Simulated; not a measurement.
The starting structures come from a database of crystals and need not be the phases stable at ambient conditions.

 Where the default PAW files enter, the runs use the earlier of the program's two default sets.

Crystal: KMgH$_{3}$ (Pm-3m, cubic perovskite, not sure to be the ambient phase, 5 atoms a cell, 12.4 Å³ an atom); both levels run on this one cell.

Complex bands along the normal of (001) by the program (plane waves, PAW, no spin-orbit coupling). r2SCAN gives a gap of 3.31 eV and a slowest mid-gap decay of 0.362 1/Å.

### Question
What does PBE give on the same cell, and what does that do to the current through 2 nm?

### Answer
Gap 2.63 eV, κ = 0.321 1/Å. The mid-gap transmission through 2 nm changes by exp(2 × 20 × (0.362 − 0.321)) = a factor of 5.2 against r2SCAN.

The program is a code for electronic structure.
